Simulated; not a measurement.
# Unnamed-code run on Bi2Te3 (P1, 5 atoms in the cell): self-consistent single point

Level of theory: LDA (PW92), default PAW files made with PBE (plane waves; the unnamed code).

This input was run:

Unnamed-code input:
```yaml
# Bi2Te3
crystal:
  lattice:
    - [2.209065, 1.275404, 10.752433]
    - [-2.209065, 1.275404, 10.752433]
    - [0.000000, -2.550809, 10.752433]
  atoms:
    - { symbol: Bi, position: [0.605972, 0.601286, 0.601100] }
    - { symbol: Bi, position: [0.399062, 0.400129, 0.390413] }
    - { symbol: Te, position: [0.771039, 0.789859, 0.788035] }
    - { symbol: Te, position: [0.218573, 0.213034, 0.221431] }
    - { symbol: Te, position: [0.005353, -0.004309, -0.000980] }
kpoints:
  mp_grid:
    grid: [4, 4, 4]
hamiltonian:
  xc: lda
  pseudopotentials:
    kind: paw
scf:
  occupations:
    method: gaussian
    width: 0.01 eV
output:
  forces: true
  eigenvalues: true
  stress: true
```

Output (repeated stretches shortened):

```
WARN basis.ecutwfc = 420 eV, the default
WARN dft: RAYON_NUM_THREADS=1 ignored (pool sized by the plan → 1); use --threads N
basis.fft_grid_basis auto: the FFT boxes are laid along the combinations [[1, 0, -1], [0, 1, -1], [0, 0, 1]] of the cell's own vectors, 4.418, 4.418 and 11.051 …
Pseudopotentials: kind: paw
Pseudopotential: Bi, paw, valence charge 15
Pseudopotential: Te, paw, valence charge 16
Crystal: 5 atoms, lattice volume = 181.767 Å³
Basis set: ecut = 420 eV, 3581 PW (Γ), FFT grids on a1−a3, a2−a3, a3
Bands: 47, of which v1, the nominal top of the filled ones, is band 39 counted from 1 (38 counted from 0)
Symmetry: 1 space group operations
Space group: P1 (ITA 1), of the structure as read, at distance tolerance 5.7e-5 Å
k-points: 36 of 64 (time reversal used)
PAW frozen core: Bi, regenerated for the run's functional, and the local potential with it
PAW frozen core: Te, regenerated for the run's functional, and the local potential with it
Initial density: superposition of atomic densities (neutral atoms: chi_scale 0, normalization atom), corrected by the library's trained network
Initial wavefunctions: pseudopotential atomic-orbital guess
Eigensolver: davidson
Functional: x = slater, c = lda
SCF iter   1: F=—  HF=-44654.232102 eV  |F-HF|=—  |Δ(HF+E_count)|=         —  Δρ=3.82e-3  dr2=1.73e-2  ethr=1.77e-3  ⟨swp⟩=8.2  Hψ=7379  notcnv=0
all-band conjugate gradients solve this SCF's bands
preconditioner: auto → Resta (q_TF=auto, 2.369 Å⁻¹)
SCF iter   2: F=—  HF=-44654.224279 eV  |F-HF|=—  |Δ(HF+E_count)|=   7.82e-3  Δρ=2.02e-3  dr2=3.83e-3  ethr=2.22e-5  ⟨swp⟩=3.2  Hψ=3277  notcnv=0  defer=58
SCF iter   3: F=—  HF=-44654.223583 eV  |F-HF|=—  |Δ(HF+E_count)|=   6.95e-4  Δρ=4.20e-4  dr2=1.08e-3  ethr=4.91e-6  ⟨swp⟩=2.0  Hψ=2856  notcnv=0  defer=58
SCF iter   4: F=—  HF=-44654.223482 eV  |F-HF|=—  |Δ(HF+E_count)|=   1.01e-4  Δρ=1.86e-4  dr2=1.90e-4  ethr=1.38e-6  ⟨swp⟩=2.0  Hψ=2061  notcnv=0  defer=58
SCF iter   5: F=—  HF=-44654.223465 eV  |F-HF|=—  |Δ(HF+E_count)|=   1.67e-5  Δρ=6.79e-5  dr2=9.83e-6  ethr=2.44e-7  ⟨swp⟩=2.9  Hψ=2939  notcnv=0  defer=58
SCF iter   6: F=—  HF=-44654.223585 eV  |F-HF|=—  |Δ(HF+E_count)|=   1.19e-4  Δρ=2.06e-5  dr2=1.21e-6  ethr=1.26e-8  ⟨swp⟩=2.6  Hψ=2465  notcnv=0  defer=58
SCF iter   7: F=—  HF=-44654.223585 eV  |F-HF|=—  |Δ(HF+E_count)|=   4.04e-7  Δρ=7.25e-6  dr2=4.34e-7  ethr=1.55e-9  ⟨swp⟩=2.4  Hψ=3012  notcnv=0  defer=58
SCF iter   8: F=-44654.223585 eV  HF=-44654.223585 eV  |F-HF|=1.20e-8  |Δ(HF+E_count)|=   8.52e-9  Δρ=2.46e-6  dr2=3.77e-8  ethr=1.28e-10  ⟨swp⟩=9.9  Hψ=7648  notcnv=0
SCF 1 converged in 8 iterations: F = -44654.223585 eV  dr2 = 3.77e-8
SCF converged after 8 iterations
Free energy (F): -44654.223585 eV
Harris-Foulkes:  -44654.223585 eV  (|F-HF|=1.20e-8)
Internal energy: -44654.223585 eV  (E = F + TS)
E sigma→0 (E₀):  -44654.223585 eV
Fermi energy:    7.880549 eV
--- Per-component energies (eV) ---
  E_band       = -1085.112095
  E_kinetic    = 1147.892409
  E_local      = -7576.735366  (includes V_loc(G=0)·N_el)
  E_nonlocal   = 215.680624
  E_hartree    = 3728.671839
  E_xc         = -672.290634
  E_vxc        = -603.293111  (∫ρ·V_xc dr)
  E_paw        = -34235.319632  (= ΣΔE_a)
  E_vpaw       = -1725.999491  (= ΣTr[D̂ρ^β])
  E_aug_tail   = -0.001620  (compensation charges beyond the density's cutoff)
  E_ewald      = -7264.147418
  E_core_change = 2.026214  (= ΣΔE_core)
  E_smearing   = -0.000000  (= −TS)
  E_closure    = -0.000000  (closes the sum)
  Σ components = -44654.223585   (vs F -44654.223585, Δ=0.00e0)
--- Forces (eV/Å), atoms counted from 1 ---
  atom   1  Bi     0.02662609    -0.01386297     0.22992843
  atom   2  Bi    -0.06561232    -0.07704363    -0.03517239
  atom   3  Te     0.14200475     0.09714354    -0.11982151
  atom   4  Te    -0.01295459     0.04034615    -0.05499606
  atom   5  Te    -0.09006249    -0.04658231    -0.01993130
  max |Σ_I F_I| component: 7.17e-6 eV/Å
--- Stress (GPa, compression-positive) ---
       -2.449469      -0.151779       0.329622
       -0.151779      -2.389958       0.069573
        0.329622       0.069573      -2.537950
  P = ⅓ Tr σ = -2.4591 GPa (-24.591 kbar)
  The stress holds the Pulay correction. Without it, at fixed plane waves, as pw.x and ABINIT print it: P = -2.4883 GPa
--- Band table (eV; the first three rows and the last of 36) ---
  k-point 0: bands = ["-28.5891", "-28.5882", "-28.5717", "-28.5677", "-28.5608", "-28.5130", "-28.5094", "-28.5029", "-28.4949", "-28.4917", "-28.3661", "-28.3573", "-28.3540", "-28.3126", "-28.3122", "-15.1260", "-15.1246", "-15.1143", "-15.1101", [...]
  k-point 1: bands = ["-28.5886", "-28.5882", "-28.5717", "-28.5678", "-28.5605", "-28.5130", "-28.5089", "-28.5029", "-28.4949", "-28.4916", "-28.3658", "-28.3573", "-28.3542", "-28.3125", "-28.3117", "-15.1300", "-15.1228", "-15.1129", "-15.1094", [...]
  k-point 2: bands = ["-28.5883", "-28.5880", "-28.5717", "-28.5680", "-28.5602", "-28.5129", "-28.5084", "-28.5029", "-28.4950", "-28.4915", "-28.3656", "-28.3574", "-28.3544", "-28.3124", "-28.3112", "-15.1358", "-15.1215", "-15.1147", "-15.1053", [...]
  k-point 35: bands = ["-28.5891", "-28.5882", "-28.5717", "-28.5677", "-28.5608", "-28.5130", "-28.5094", "-28.5029", "-28.4949", "-28.4917", "-28.3661", "-28.3573", "-28.3540", "-28.3126", "-28.3122", "-15.1260", "-15.1246", "-15.1143", [...]
```

The run converged in 8 iterations.

The starting cell comes from a database of computed structures (which also holds hypothetical and non-ambient phases and stackings), without a prior relaxation at this level. Its atoms were displaced at random from the sites of space group no. 166. Spin-orbit coupling is off. The unnamed code's pressure includes its estimate of the finite-basis (Pulay) stress.
